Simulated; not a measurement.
Antifluorite Li₂S was calculated with PBE (plane waves, PAW).

Numerical settings: plane-wave cutoff 520 eV, 10×10×10 k mesh, Fermi–Dirac smearing 0.01 eV, scalar-relativistic PAW data made under PBE.

The cell has the measured lattice: a = 5.7098 Å, b = 5.7098 Å, c = 5.7098 Å, α = 90.00°, β = 90.00°, γ = 90.00°.

**Question.** Predict the band gap and smallest direct gap on the k points sampled.

**Answer.** 
- band gap: 3.39 eV (indirect)
- smallest direct gap on the k points sampled: 4.23 eV

Note: cell and atoms aren't relaxed at this level.

Computed values are for the static lattice.

It cost around 6 core-seconds (rough) of CPU time.
